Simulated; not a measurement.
Start of a relaxation of rock-salt MgO (1 1 1) on diamond (1 1 1) (film strained to the substrate, started from cuts of the bulks and a machine-learned relaxation), prepared with a machine-learned potential:

```xyz
83
Lattice="5.0509 0.0000 -0.0029 2.5255 4.3742 0.0296 3.2470 2.1958 26.2072" Properties=species:S:1:pos:R:3 pbc="T T T"
C      1.2012     1.7612     0.6938
C      3.7996     1.7178     0.6188
C      2.4664     2.5845     0.5747
C      5.0137     2.7101     0.6320
C      1.2254     1.1599     2.0915
C      3.7662     1.1339     2.0918
C      2.4986     3.2361     2.0657
C      5.0113     3.2541     2.1006
C      6.2877     4.0044     2.5294
C      3.7490     4.0129     2.5324
C      5.0138     1.8238     2.6821
C      2.5026     1.8183     2.6708
C      6.2866     3.9985     4.1263
C      3.7534     4.0008     4.1279
C      5.0181     1.8097     4.1925
C      2.4982     1.8091     4.1847
C      3.7556     2.5448     4.6837
C      6.2854     2.5431     4.6802
C      2.4960     0.3396     4.6404
C      5.0190     0.3409     4.6482
C      3.7539     2.5270     6.2282
C      6.2824     2.5267     6.2247
C      5.0188     4.7028     6.2228
C      7.5432     4.7023     6.2303
C      1.2314     1.0569     6.7181
C      3.7532     1.0566     6.7195
C      2.4916     3.2471     6.7524
C      5.0177     3.2484     6.7406
C      6.2783     1.0421     8.2621
C      3.7476     1.0397     8.2681
C      7.5367     3.2296     8.2936
C      5.0115     3.2316     8.2799
C      6.2678     3.9513     8.8096
C      3.7526     3.9554     8.8059
C      5.0131     1.7688     8.7760
C      2.4864     1.7646     8.7956
C      6.2568     3.9302    10.3589
C      3.7490     3.9398    10.3532
C      5.0085     1.7527    10.3179
C      2.4814     1.7450    10.3490
C      3.7498     2.4692    10.8517
C      6.2662     2.4554    10.8727
C      5.0018     4.6686    10.9018
C      7.5230     4.6689    10.8348
C      3.7828     2.4753    12.4190
C      6.2447     2.4416    12.4610
C      4.9973     4.6312    12.5055
C      7.5127     4.6543    12.3447
C      6.2082     0.9502    12.9675
C      3.7609     1.0237    12.9440
C      7.5544     3.1868    12.8585
C      5.0295     3.1889    12.8542
C      8.1623     4.8769    14.4496
C      6.5944     5.2596    14.5286
C      7.6209     3.4610    14.2676
C      6.3298     3.7622    14.7605
Mg     4.3201     3.3185    16.8679
Mg     6.9651     4.8142    16.9887
Mg     6.9932     1.8611    16.8864
Mg     6.0652     3.2820    19.4102
Mg     8.6023     4.7481    19.4357
Mg     6.0701     6.1939    19.4505
Mg     7.7695     3.2355    21.9218
Mg     5.2048     4.6692    21.9444
Mg     7.7340     6.1792    21.9391
Mg     4.2233     2.8034    25.1465
Mg     6.9245     4.6077    24.2625
Mg     9.3883     6.0854    24.3107
O      5.9959     3.3380    15.9754
O      8.7327     4.9556    15.6973
O      3.6793     1.7227    15.5380
O      7.7780     3.3067    18.1179
O      5.2344     4.7755    18.1500
O      5.2367     1.8600    18.1309
O      4.3803     3.2616    20.6253
O      6.9050     4.7192    20.6350
O      9.4398     6.1823    20.6470
O      6.0706     3.2085    23.1104
O      8.5702     4.6954    23.0946
O      6.0717     6.1485    23.1719
O      7.2448     3.2326    25.6577
O      5.7052     5.4519    25.6045
O      8.1033     5.7276    25.7466
```

Method: PBE (plane waves to 420 eV, PAW). No spin–orbit coupling; the runs are not spin-polarised. Its k-point mesh 5×5×1, Fermi–Dirac width 0.05 eV.

Held fixed: cell quantities a, b, gamma; free forces relaxed under 0.04 eV/Å.

### Question
What does it relax into, and how much energy is released?

### Answer
The energy falls by 0.988 eV, and the end has space group P1.

```xyz
83
Lattice="5.0509 0.0002 -0.0270 2.5255 4.3742 0.0291 3.1223 2.2647 26.2055" Properties=species:S:1:pos:R:3 pbc="T T T"
C      1.1940     1.7513     0.6826
C      3.7637     1.7282     0.6167
C      2.4162     2.6174     0.5966
C      4.9583     2.7213     0.6213
C      1.2171     1.1819     2.1055
C      3.7531     1.1469     2.0795
C      2.4842     3.2718     2.0590
C      4.9960     3.2838     2.0697
C      6.2721     4.0272     2.5127
C      3.7374     4.0415     2.5300
C      5.0030     1.8516     2.6786
C      2.4908     1.8461     2.6809
C      6.2814     4.0198     4.1227
C      3.7505     4.0232     4.1385
C      5.0147     1.8354     4.1757
C      2.4971     1.8350     4.1826
C      3.7561     2.5666     4.6842
C      6.2847     2.5643     4.6653
C      2.4948     0.3653     4.6404
C      5.0186     0.3655     4.6332
C      3.7645     2.5506     6.2237
C      6.2920     2.5499     6.2076
C      5.0284     4.7257     6.2236
C      7.5532     4.7257     6.2162
C      1.2450     1.0805     6.7260
C      3.7668     1.0796     6.7134
C      2.5049     3.2692     6.7552
C      5.0310     3.2701     6.7347
C      6.3051     1.0671     8.2505
C      3.7754     1.0649     8.2639
C      7.5643     3.2540     8.2740
C      5.0382     3.2545     8.2743
C      6.2973     3.9742     8.7983
C      3.7828     3.9777     8.8078
C      5.0417     1.7931     8.7704
C      2.5217     1.7913     8.8026
C      6.3011     3.9565    10.3471
C      3.7922     3.9660    10.3520
C      5.0523     1.7788    10.3093
C      2.5327     1.7765    10.3620
C      3.8202     2.5123    10.8709
C      6.3097     2.4807    10.8497
C      5.0425     4.6903    10.8928
C      7.5700     4.6902    10.8169
C      3.8549     2.5098    12.4590
C      6.3240     2.4505    12.4102
C      5.0467     4.6838    12.4675
C      7.5623     4.6762    12.3140
C      6.2448     0.9601    12.9517
C      3.7898     1.0575    12.8838
C      7.5983     3.1858    12.8131
C      5.1815     3.2616    13.0178
C      8.0495     4.8316    14.5056
C      6.4845     5.2249    14.4130
C      7.4860     3.4642    14.2102
C      6.0450     3.6758    14.5428
Mg     4.1760     3.3621    16.9120
Mg     6.7188     4.8261    17.0025
Mg     6.7220     1.9127    16.8919
Mg     5.8824     3.3385    19.4266
Mg     8.4213     4.8079    19.4298
Mg     5.8863     6.2537    19.4566
Mg     7.6157     3.3122    21.8977
Mg     5.0410     4.7489    21.9446
Mg     7.5737     6.2603    21.9239
Mg     4.0288     2.8524    25.1399
Mg     6.7621     4.6886    24.2128
Mg     9.2330     6.1755    24.2948
O      5.7728     3.3563    15.8427
O      8.4791     4.9132    15.8051
O      3.4853     1.6917    15.3927
O      7.5819     3.3314    18.0745
O      5.0362     4.8269    18.1486
O      5.0269     1.9051    18.1216
O      4.2072     3.3297    20.6099
O      6.7346     4.7863    20.6077
O      9.2684     6.2502    20.6119
O      5.9300     3.2834    23.0641
O      8.4137     4.7887    23.0556
O      5.9144     6.2350    23.1580
O      7.0252     3.3459    25.6196
O      5.5396     5.5018    25.5827
O      7.9598     5.7735    25.7110
```
